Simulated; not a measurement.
Starting geometry of a relaxation of a model of amorphous In24O39Lu2, as a machine-learned potential (CHGNet) left it. It is a model cell: composition and starting density were chosen by hand, and all elements were melted together.

```yaml
crystal:
  lattice:
    - [9.72856, 0.00000, 0.00000]
    - [0.00000, 9.72856, 0.00000]
    - [0.00000, 0.00000, 9.72856]
  atoms:
    - { symbol: In, position: [0.36398, 0.96946, 0.93322] }
    - { symbol: In, position: [0.04183, 0.04437, 0.70751] }
    - { symbol: In, position: [0.74812, 0.19074, 0.87314] }
    - { symbol: In, position: [0.54122, 0.43596, 0.36438] }
    - { symbol: In, position: [0.78717, 0.31898, 0.17456] }
    - { symbol: In, position: [0.38027, 0.35360, 0.04107] }
    - { symbol: In, position: [0.42087, 0.10476, 0.26807] }
    - { symbol: In, position: [0.86943, 0.52344, 0.43987] }
    - { symbol: In, position: [0.04933, 0.89325, 0.38456] }
    - { symbol: In, position: [0.06504, 0.80715, 0.04749] }
    - { symbol: In, position: [0.37977, 0.71926, 0.20693] }
    - { symbol: In, position: [0.06548, 0.40571, 0.78624] }
    - { symbol: In, position: [0.24419, 0.59888, 0.48515] }
    - { symbol: In, position: [0.98428, 0.71727, 0.69885] }
    - { symbol: In, position: [0.65552, 0.85597, 0.76918] }
    - { symbol: In, position: [0.79738, 0.60887, 0.01128] }
    - { symbol: In, position: [0.36040, 0.93158, 0.57690] }
    - { symbol: In, position: [0.10469, 0.48522, 0.19067] }
    - { symbol: In, position: [0.10015, 0.22967, 0.43017] }
    - { symbol: In, position: [0.35537, 0.62777, 0.83071] }
    - { symbol: In, position: [0.69473, 0.95732, 0.11482] }
    - { symbol: In, position: [0.39509, 0.27337, 0.64563] }
    - { symbol: In, position: [0.67971, 0.47555, 0.72703] }
    - { symbol: In, position: [0.65521, 0.77638, 0.41839] }
    - { symbol: O, position: [0.87177, 0.89382, 0.75245] }
    - { symbol: O, position: [0.66370, 0.56986, 0.52367] }
    - { symbol: O, position: [0.68006, 0.98366, 0.32454] }
    - { symbol: O, position: [0.94422, 0.08535, 0.50181] }
    - { symbol: O, position: [0.43473, 0.42280, 0.83629] }
    - { symbol: O, position: [0.54924, 0.29333, 0.18101] }
    - { symbol: O, position: [0.13595, 0.97590, 0.90620] }
    - { symbol: O, position: [0.61241, 0.01656, 0.91453] }
    - { symbol: O, position: [0.30857, 0.14876, 0.07396] }
    - { symbol: O, position: [0.14738, 0.70816, 0.26039] }
    - { symbol: O, position: [0.65017, 0.65323, 0.84930] }
    - { symbol: O, position: [0.65866, 0.25904, 0.68637] }
    - { symbol: O, position: [0.16220, 0.25989, 0.63958] }
    - { symbol: O, position: [0.03328, 0.27213, 0.22879] }
    - { symbol: O, position: [0.05900, 0.97427, 0.18666] }
    - { symbol: O, position: [0.58257, 0.63891, 0.25722] }
    - { symbol: O, position: [0.50049, 0.19991, 0.45156] }
    - { symbol: O, position: [0.88184, 0.51851, 0.20070] }
    - { symbol: O, position: [0.15518, 0.37953, 0.98701] }
    - { symbol: O, position: [0.90032, 0.50324, 0.67294] }
    - { symbol: O, position: [0.99860, 0.64162, 0.91279] }
    - { symbol: O, position: [0.39763, 0.45333, 0.52643] }
    - { symbol: O, position: [0.42671, 0.81795, 0.76709] }
    - { symbol: O, position: [0.96564, 0.20651, 0.83812] }
    - { symbol: O, position: [0.38327, 0.76198, 0.43670] }
    - { symbol: O, position: [0.18283, 0.58736, 0.70102] }
    - { symbol: O, position: [0.82722, 0.13465, 0.07240] }
    - { symbol: O, position: [0.75668, 0.33001, 0.39019] }
    - { symbol: O, position: [0.60605, 0.92951, 0.57291] }
    - { symbol: O, position: [0.88958, 0.74609, 0.46300] }
    - { symbol: O, position: [0.74344, 0.40110, 0.95363] }
    - { symbol: O, position: [0.46469, 0.92280, 0.14359] }
    - { symbol: O, position: [0.08377, 0.46397, 0.42257] }
    - { symbol: O, position: [0.36995, 0.08188, 0.73466] }
    - { symbol: O, position: [0.32834, 0.48954, 0.20852] }
    - { symbol: O, position: [0.13287, 0.86573, 0.59378] }
    - { symbol: O, position: [0.83671, 0.80452, 0.08276] }
    - { symbol: O, position: [0.29056, 0.74199, 0.00539] }
    - { symbol: O, position: [0.25118, 0.05498, 0.40566] }
    - { symbol: Lu, position: [0.07177, 0.14803, 0.04765] }
    - { symbol: Lu, position: [0.70866, 0.12684, 0.49292] }
```

Method: PBE, scalar-relativistic without spin-orbit coupling (plane waves to 420 eV, PAW). Sampling: the zone centre alone; Fermi-Dirac width 0.02 eV; no spin polarisation. The cell may change its volume and shape.

Bonds are counted up to In-In 3.12 Å, In-O 2.80 Å, In-Lu 3.62 Å, O-O 1.58 Å, O-Lu 2.78 Å, Lu-Lu 4.11 Å. Two cations that share two anions don't count as bonded, nor two that share one unless they lie closer than In-In 3.04 Å, In-Lu 3.52 Å, Lu-Lu 4.00 Å.

Q: What does the relaxation do?

A: The energy falls by 11 meV/atom in 15 steps, and the largest force component goes from 0.35 to 0.018 eV/Å. The calculation finished and met its thresholds. The volume changes by -2.7 %, to 895.7 Å³ (the energy change holds a step of up to some meV/atom where a fresh plane-wave basis is taken at the new cell). Stress components of up to 0.0 GPa stay. Mean coordination at one set of cut-offs (metal atoms count anions alone where O, N, F or Cl are present): In 5.67 to 5.71, O 3.82 to 3.85, Lu 6.50 to 6.50.

Q: Which 6 atoms move most, and how (Å, apart from the cell's own change and a common shift)?

A: 
| atom | dx | dy | dz |
|---|---|---|---|
| O27 | 0.29 | -0.07 | 0.04 |
| O58 | -0.29 | -0.02 | -0.01 |
| O61 | -0.13 | 0.04 | -0.22 |
| O34 | -0.03 | -0.03 | -0.25 |
| In13 | 0.09 | -0.06 | 0.21 |
| In20 | 0.22 | -0.02 | 0.06 |
